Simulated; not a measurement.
## WSi2: response to strain

Start from WSi₂ (space group I4/mmm, No. 139; a = 3.229 Å, c = 7.870 Å; relaxed with 0.1 eV smearing). Axes: x, y, z lie along a, b, c of the conventional cell.

Strains are applied to the cell and any free atomic positions relax; under biaxial strain the out-of-plane vector relaxes too; under stress the whole cell relaxes.

Levels (PAW): PBE (420 eV, spin-orbit coupling left out); r2SCAN (500 eV, scalar-relativistic without spin-orbit coupling).

The base cell above is that of PBE; each level relaxes its own structures.

Notes on the quantities. energy relative to the base: free energy F.

```json
[
 {"case": "biaxial strain −1.64 %, plane normal [001], relaxed out of plane", "energy relative to the base, PBE": "+12 meV/atom", "energy relative to the base, r2SCAN": "+12 meV/atom"},
 {"case": "biaxial strain +0.53 %, plane normal [001], relaxed out of plane", "energy relative to the base, PBE": "+1.2 meV/atom", "energy relative to the base, r2SCAN": "+1.2 meV/atom"},
 {"case": "uniaxial stress, 8 GPa compression along x", "energy relative to the base, PBE": "+7.0 meV/atom", "energy relative to the base, r2SCAN": "+6.3 meV/atom"},
 {"case": "uniaxial stress, 8 GPa tension along z", "energy relative to the base, PBE": "+6.2 meV/atom", "energy relative to the base, r2SCAN": "+5.4 meV/atom"},
 {"case": "uniaxial stress, 0.5 GPa compression along z", "energy relative to the base, PBE": "0.0 meV/atom", "energy relative to the base, r2SCAN": "0.0 meV/atom"}
]
```

The two levels differ by at most about 0.9 meV/atom. They put the cases in the same order.

Stability under load was not tested beyond the relaxation. All final runs are without spin polarisation.
